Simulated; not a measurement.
Stackings of Hf-slab on MoS2

Shifts are of the upper layer in fractions of its own cell; each row is held in its registry by symmetry or ends near it. The vacuum step is the top level less the bottom one. Sheets (MoS2 trigonal-prismatic (1H); layers strained to one cell).

Level of theory: PBE+D3(BJ) (plane waves to 420 eV, PAW). Scalar-relativistic, without spin–orbit coupling; the runs are not spin-polarised. A dipole correction is on.

| registry and contact | space group | spacing (Å) | energy over the lowest (meV/Å²) | vacuum step (eV) |
|---|---|---|---|---|
| antiparallel, shifted by (1/3,2/3), started at 2.9 Å; facing atoms over hollows or bridges | P3m1 | 2.02 | 69.9 | -0.53 |
| antiparallel, shifted by (2/3,1/3), started at 2.7 Å; facing atoms over hollows or bridges | P3m1 | 1.77 | 9.1 | -0.36 |
| parallel, no shift, started at 2.9 Å; facing atoms over hollows or bridges | P3m1 | 1.79 | 0.0 | -0.37 |
| parallel, shifted by (1/3,2/3), started at 2.9 Å; facing Hf atop S | P3m1 | ? | 74.2 | -0.43 |
| parallel, shifted by (2/3,1/3), started at 2.9 Å; facing atoms over hollows or bridges | P3m1 | 1.91 | 69.9 | -0.58 |

Problem. Complete the blanks.

Solution. 
- parallel, shifted by (1/3,2/3), started at 2.9 Å; facing Hf atop S, spacing (Å): 2.61
